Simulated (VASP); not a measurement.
CaF2: energy against strain

CaF2 (fluorite, Fm-3m, 13.987 Å³/atom and stress up to 0.12 GPa in the relaxed cell, cube axes along x, y and z) under a strain ε along a cube axis (axis z), the other axes held. PBE in VASP (plane waves, PAW), 600 eV, 10×10×10 Γ-centred mesh, Gaussian smearing 0.05 eV; ions are relaxed, or left where forces stay under 0.02 eV/Å, within the symmetry of each cell.

Here s stands for strain and y for E less E0.

```csv
strain (%),E less E0 (meV/atom)
-1.50,1.94
-1.00,0.94
-0.50,0.29
0.00,0.00
0.50,0.03
1.00,0.40
1.50,1.08
3.00,?
```

Task: Using a parabola, estimate the missing y at s = 3.00 from the other rows, showing the fit.

Result: Least squares gives y = -0.005 - 0.2800·s + 0.6733·s². Residuals (row less fit): 0.010, -0.008, -0.013, 0.005, 0.007, 0.012, -0.010; standard error 0.013 (degrees of freedom: 4). Twice the quadratic coefficient over the volume, 2 × 0.6733 meV × 10⁴ × 0.1602 / 13.987 Å³, is the elastic constant C11 = 154 ± 1 GPa (± standard error of the fit, which holds the terms cut off). At the withheld row, y = -0.005 - 0.2800 × 3.0 + 0.6733 × 3.0² = 5.215 meV/atom. The calculation gives 5.03 meV/atom, 0.185 meV/atom below the prediction (3.7 % of the range of y in the table). The row lies outside the fitted rows, so this is an extrapolation. From the scatter of the fitted rows alone, a prediction at this place has a standard error of 0.049 meV/atom, so the miss is 3.8 times that.

A polynomial of degree 3 through the 12 other runs of the series gives 5.01 there, so most of the miss is curvature that the fit leaves out. Rows are the converged runs of the series near zero and its far end, less any whose ions stayed unrelaxed beside relaxed ones; series whose fitted rows scatter by over a few per cent of the range, as at a crossing or softening among them, aren't shown in this form. Most that stay on the fit to the last digits aren't either.
